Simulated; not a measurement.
Al vacancy in TiAl (P4/mmm) (start: the Al site; 36-site cell, 4×4×5 shifted sampling), Al-rich (Δμ(Al) = -0.48 eV, bounded by TiAl2 (I4_1/amd); only phases computed here count, gases as isolated molecules at 0 K). All values below come from PBE, PAW (plane waves to 420 eV). In charge state 0 (not spin-polarised) the formation energy is 2.17 eV. The crystal has 3.08 × 10^22 Al sites per cm³.

Problem. Estimate the equilibrium concentration at 1100 K in the dilute limit, leaving out vibrational entropy and degeneracy.

Solution. kT = 0.0948 eV; c = N exp(−E_f / kT) = 3.08 × 10^22 × exp(−22.9) ≈ 4 × 10^12 cm^-3. An error of 0.2 eV in E_f moves this by a factor of 8.
